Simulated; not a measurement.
A run: W with a change (biaxial strain +1.00 %, plane normal [001], relaxed out of plane); plane-wave PAW DFT at the PBE level (420 eV), scalar-relativistic without spin-orbit coupling.

Input:

Input:
```yaml
crystal:
  lattice:
    - [3.2156368292, 0, 0]
    - [0, 3.2156368292, 0]
    - [1.6078184146, -1.6078184146, 1.5839399233]
  atoms:
    - { symbol: W, position: [0, 0, 0] }
basis: { ecutwfc: 420, ecutrho_ratio: 4, xc_grid: 2, fft_grid_basis: typed }
kpoints: { mp_grid: { grid: [29, 29, 29] } }
hamiltonian:
  xc: pbe
  dispersion: none
  pseudopotentials: { kind: paw }
scf: { occupations: { method: fermi_dirac, width: 0.1 } }
relax: { f_tol: 0.005, max_steps: 50, cell: { stress_tol: 0.01, fix: [a, b, gamma] } }
output: { forces: true, stress: true }
checkpoint: { write: state.ck, write_every: 1000 }
```

Output (explanatory and most iteration lines left out):

```
Relaxation: its limit of steps is 50 (relax.max_steps)
Pseudopotential: W, paw, valence charge 14
Crystal: 1 atoms, lattice volume = 16.378 Å³
Basis set: ecut = 420 eV, 321 PW (Γ), exchange–correlation on 48×48×40 points (8 copies of the dense FFT grid, shifted against one another)
Bands: 11, of which v1, the nominal top of the filled ones, is band 7 counted from 1 (6 counted from 0)
Symmetry: 16 space group operations
Space group: I4/mmm (ITA 139), of the structure as read, at distance tolerance 2.5e-5 Å
k-points: 1800 of 24389
Functional: x = pbe(κ = 0.804, μ = 0.2195149727645171), c = pbe(β = 0.06672455060314922)
SCF iter   1: F=—  HF=-10384.824994 eV  |F-HF|=—  |Δ(HF+E_count)|=         —  Δρ=1.63e-3  dr2=1.57e-4  ethr=1.77e-3  ⟨swp⟩=5.0  Hψ=104007  notcnv=0
SCF iter   2: F=—  HF=-10384.824766 eV  |F-HF|=—  |Δ(HF+E_count)|=   2.29e-4  Δρ=8.29e-4  dr2=3.45e-5  ethr=1.12e-6  ⟨swp⟩=2.3  Hψ=45131  notcnv=0
SCF 1 converged in 6 iterations: F = -10384.824796 eV  dr2 = 3.07e-10
relax step   1: F+E_penalty+E_count = -10384.82479592 eV  Δ(F+E_penalty+E_count) = +0.000e0 eV  max|allowed force component| = 0.000e0 eV/Å  Δτ_max = 0.0000 Å  P = -4.336 GPa  Ω = 16.378 Å³  fix = [a, b, gamma]  reactions: a -5.846, b -5.846 GPa  (6 SCF iters, dr2 threshold 1.00e-7 eV, accepted)
[... steps on the carried basis left out ...]
relax step   4: F+E_penalty+E_count = -10384.82499045 eV  Δ(F+E_penalty+E_count) = -5.720e-7 eV  max|allowed force component| = 0.000e0 eV/Å  Δτ_max = 0.0000 Å  P = -3.578 GPa  Ω = 16.336 Å³  energy of the carried Pulay correction = +1.900e-5 eV  fix = [a, b, gamma]  reactions: a -5.367, b -5.367 GPa  (2 SCF iters, dr2 threshold 2.68e-9 eV, accepted)
Crystal: 1 atoms, lattice volume = 16.336 Å³
SCF iter   1: F=—  HF=-10384.824971 eV  |F-HF|=—  |Δ(HF+E_count)|=         —  Δρ=8.64e-6  dr2=2.06e-9  ethr=3.70e-8  ⟨swp⟩=3.0  Hψ=161425  notcnv=0
SCF iter   2: F=—  HF=-10384.824971 eV  |F-HF|=—  |Δ(HF+E_count)|=   2.42e-7  Δρ=4.08e-6  dr2=4.01e-10  ethr=1.47e-11  ⟨swp⟩=2.7  Hψ=33796  notcnv=0
SCF 5 converged in 4 iterations: F = -10384.824971 eV  dr2 = 2.00e-13
SCF converged after 4 iterations
Free energy (F): -10384.824971 eV
Internal energy: -10384.808918 eV  (E = F + TS)
E sigma→0 (E₀):  -10384.816945 eV
Entropy (-TS):   -0.016053 eV (-16.053 meV/atom)
Fermi energy:    21.860825 eV
--- Forces (eV/Å), atoms counted from 1 ---
  atom   1  W      0.00000000     0.00000000     0.00000000
--- Stress (GPa, compression-positive) ---
       -5.366647       0.000000       0.000000
        0.000000      -5.366647       0.000000
        0.000000       0.000000      -0.000659
  P = ⅓ Tr σ = -3.5780 GPa (-35.780 kbar)
--- Relaxed structure (4 steps of the walk, 3 accepted, 1 SCFs on fresh bases) ---
  cell:  # Å, volume = 16.3358 Å³
    - [3.2156368292, 0.0, 0.0]
    - [0.0, 3.2156368292, 0.0]
    - [1.6078184146, -1.6078184146, 1.57981782618597]
  atoms:
    - { symbol: W, position: [0.0, 0.0, 0.0] }
```

Whether these cells are dynamically stable was not tested. All final runs are without spin polarisation. The cell was made from W in the bcc (W type) structure (space group Im-3m, No. 229) by this change: biaxial strain +1.00 %, plane normal [001], relaxed out of plane.
